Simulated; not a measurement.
## Several settings converged on Ba (Im-3m, 1 atom in the cell)

```xyz
1
Lattice="-2.4975 2.4975 2.4975 2.4975 -2.4975 2.4975 2.4975 2.4975 -2.4975" Properties=species:S:1:pos:R:3 pbc="T T T"
Ba     0.0000     0.0000     0.0000
```

Base method: PBE, PAW files (plane waves).

Base settings: basis.ecutwfc = 420 eV; kpoints.mp_grid.grid = 9 9 9; hamiltonian.xc = pbe; hamiltonian.pseudopotentials = {kind: paw} (the program's default PAW files); scf.occupations.method = gaussian; scf.occupations.width = 0.1 eV.

The count of work is k-points × plane waves × bands × iterations; it is no time. Core times come from one kind of shared machine, to one figure; runs under 30 s give none.

**The q mesh of the phonons**

In this ladder: kpoints.mp_grid.grid = 12 12 12; phonons.method = dfpt.

Only quantities that move along the ladder and can be compared are tabulated.

Thermal sums run over frequencies interpolated from this q mesh.

```tsv
phonons.qmesh	vibrational free energy at 300 K (meV/atom)	core time / last (rough)
2 2 2	-112.14	0.06
3 3 3	-113.76	0.1
4 4 4	-114.16	0.3
6 6 6	-114.03	1
```

Coarsest phonons.qmesh that holds the vibrational free energy at 300 K within 1 meV/atom of the last step, with all finer ones: 3 3 3, at about 0.1 of the last step's time; the step before is off by 1.9 meV/atom.

**The size of a vacancy's supercell**

On Ba (Im-3m, 2 atoms in the cell), and larger cells.

Steps: 2 x 1 x 1 supercell, one Ba atom taken out, nothing relaxed; 2 x 2 x 1 supercell, one Ba atom taken out, nothing relaxed; and so on, with the mesh thinned in proportion.

Only quantities that move along the ladder and can be compared are tabulated.

| atoms | unrelaxed vacancy energy (eV) | count of work / last |
|---|---|---|
| 2 | 0.718 | 0.18 |
| 4 | 1.028 | 0.38 |
| 8 | 1.184 | 0.22 |
| 12 | 1.145 | 1.2 |
| 18 | 1.138 | 1.8 |
| 27 | 1.109 | 1.0 |

Smallest size that holds the unrelaxed vacancy energy within 0.1 eV of the last step, with all finer ones: 4, at 0.38 of the last step's count of work; the step before is off by 0.39 eV.

On the base run: the starting cell has typed, rounded lattice constants, without a prior relaxation at this level. Its lattice was rescaled by up to half a per cent.

Left out of this page: 1 run of the series stopped by limits of time or memory.

Keys are those of the program.
